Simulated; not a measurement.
We look at the energy change from cell B to cell A (net 3 N added and 3 Ti added, other atoms rearranged, in a slab cell with one atom a plane). Reaction: cell B + 3 Ti (hcp) + 3/2 N2 (gas) → cell A. The sign is products less reactants.

Cell A: a stack of composition Ti3Ag4N3 on the in-plane vectors of Ag (fcc, Fm-3m) (111), but not a cut of that crystal, 10 atoms, hexagonal cell of 2.93 Å (7.4 Å²), symmetry P3m1, 15.3 Å thick under 16 Å of vacuum, so it may be strained; planes from bottom to top: Ag × 4 | N | Ti | N | Ti | N | Ti, its two faces unlike (dipole correction applied); a model cell; spin state with PBE: run without spin, k-point mesh 18×18×1.
```yaml
crystal:
  lattice:
    - [2.93298, 0.00000, 0.00000]
    - [1.46649, 2.54003, 0.00000]
    - [0.00000, 0.00000, 31.18996]
  atoms:
    - { symbol: Ag, position: [0.84540, 0.84540, 0.25330] }
    - { symbol: Ag, position: [0.51203, 0.51203, 0.32964] }
    - { symbol: Ag, position: [0.17867, 0.17867, 0.40613] }
    - { symbol: Ag, position: [0.84526, 0.84526, 0.48128] }
    - { symbol: N, position: [0.84522, 0.84522, 0.55324] }
    - { symbol: N, position: [0.51191, 0.51191, 0.62775] }
    - { symbol: N, position: [0.17857, 0.17857, 0.70722] }
    - { symbol: Ti, position: [0.17854, 0.17854, 0.58288] }
    - { symbol: Ti, position: [0.84524, 0.84524, 0.66744] }
    - { symbol: Ti, position: [0.51190, 0.51190, 0.74377] }
```

Cell B: a slab of Ag (fcc, Fm-3m) cut along (111), 4 atoms, hexagonal cell of 2.93 Å (7.4 Å²), symmetry P-3m1, 7.1 Å thick under 16 Å of vacuum, in-plane vectors held at the crystal's; planes from bottom to top: Ag × 4; all atoms within 0.5 Å of the crystal's sites, so no reconstruction; spin state with PBE: run without spin, k-point mesh 18×18×1.
```
Ag
1.0
    2.93298     0.00000     0.00000
    1.46649     2.54003     0.00000
    0.00000     0.00000    23.18430
Ag
4
Cartesian
  2.93298   1.69335   8.02622
  2.93298   0.00000  10.40828
  1.46649   0.84668  12.77601
  2.93298   1.69335  15.15807
```

Reference: Ti (hcp, P6₃/mmc), 2 atoms in the cell; spin state with PBE: run without spin, k-point mesh 24×24×14 on the run's own vectors. Conventional cell: a = b = 2.940 Å, c = 4.654 Å, α = β = 90.00°, γ = 120.00°.

Reference: an isolated N2 molecule (singlet) in a box of 11 × 11 × 13 Å.

Computed with an electronic-structure code (plane waves, PAW), the program's default PAW set, cutoff 420 eV, 500 eV for r2SCAN. The structures are at rest with PBE, within the held lattices; other levels are single points on them. Neutral cells; Fermi-Dirac smearing of at most 0.10 eV in the solids, energies taken to zero width. The lattices are those relaxed with PBE or held as stated, so at other levels the solids can be strained, which adds to the spread. A dispersion term (D3(BJ), or D4 for r2SCAN) was computed beside these levels and is taken off wherever the name lacks it. No zero-point or thermal terms. Cells are local rest points, mostly with their start's symmetry. Values are for these cell sizes. Cell A has symmetry P3m1 and got no random move, so less symmetric positions, which may lie lower, weren't tried.

Question: Predict the value from r2SCAN.

Answer: -8.86 eV, for cell B + 3 Ti (hcp) + 3/2 N2 (gas) → cell A.

Question: What do the other levels give, and how wide is the spread?

Answer: 
```tsv
Method	value (eV)	less r2SCAN
PBE	-7.44	1.42
```

The levels span 1.42 eV, from r2SCAN (-8.86) to PBE (-7.44).

The program is a code for electronic structure.
